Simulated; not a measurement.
## SrTe: pressure series

The parent structure is SrTe in the rock salt structure (space group Fm-3m, No. 225; a = 6.719 Å).

Cell and atoms are relaxed at each pressure.

Computed with Kohn–Sham DFT with the PBE functional, run with PAW and 420 eV plane waves, scalar-relativistic without spin-orbit coupling.

Notes on the quantities. hole mass: degenerate bands, along [100].

```json
[
 {"change": "base", "lattice parameter a": "12.697 bohr", "electron mass": "1.3 mₑ along k, 0.26 mₑ across (at X)", "band gap": "1.78 eV", "hole mass": "0.16, 0.94, 0.94 mₑ (at Γ)"},
 {"change": "pressure −2 GPa", "lattice parameter a": "13.002 bohr", "electron mass": "1.3 mₑ along k, 0.28 mₑ across (at X)", "band gap": "1.94 eV", "hole mass": "0.16, 1.0, 1.0 mₑ (at Γ)"},
 {"change": "pressure −1 GPa", "lattice parameter a": "12.837 bohr", "electron mass": "1.3 mₑ along k, 0.27 mₑ across (at X)", "band gap": "1.86 eV", "hole mass": "0.16, 0.98, 0.98 mₑ (at Γ)"},
 {"change": "pressure 0.3 GPa", "lattice parameter a": "12.657 bohr", "electron mass": "1.3 mₑ along k, 0.26 mₑ across (at X)", "band gap": "1.76 eV", "hole mass": "0.15, 0.92, 0.92 mₑ (at Γ)"},
 {"change": "pressure 0.7 GPa", "lattice parameter a": "12.609 bohr", "electron mass": "1.3 mₑ along k, 0.26 mₑ across (at X)", "band gap": "1.73 eV", "hole mass": "0.15, 0.91, 0.91 mₑ (at Γ)"},
 {"change": "pressure 1.5 GPa", "lattice parameter a": "12.518 bohr", "electron mass": "1.3 mₑ along k, 0.25 mₑ across (at X)", "band gap": "1.68 eV", "hole mass": "0.15, 0.89, 0.89 mₑ (at Γ)"},
 {"change": "pressure 3 GPa", "lattice parameter a": "12.368 bohr", "electron mass": "1.3 mₑ along k, 0.24 mₑ across (at X)", "band gap": "1.58 eV", "hole mass": "0.15, 0.84, 0.84 mₑ (at Γ)"},
 {"change": "pressure 5 GPa", "lattice parameter a": "12.198 bohr", "electron mass": "1.3 mₑ along k, 0.23 mₑ across (at X)", "band gap": "1.45 eV", "hole mass": "0.14, 0.80, 0.80 mₑ (at Γ)"},
 {"change": "pressure 7.5 GPa", "lattice parameter a": "12.020 bohr", "electron mass": "1.3 mₑ along k, 0.22 mₑ across (at X)", "band gap": "1.31 eV", "hole mass": "0.14, 0.75, 0.75 mₑ (at Γ)"},
 {"change": "pressure 10 GPa", "lattice parameter a": "11.869 bohr", "electron mass": "1.3 mₑ along k, 0.20 mₑ across (at X)", "band gap": "1.17 eV", "hole mass": "0.13, 0.71, 0.71 mₑ (at Γ)"}
]
```

Spin-orbit coupling, missing from the scalar runs, can matter with Te. Load acts through the strain it causes; cell and atoms are relaxed under it. Masses are band curvatures over ±0.01 Å⁻¹ around the edge. Along k means along the line from Γ to the band edge. Stability against distortions was not tested. No other phases were tried under pressure.
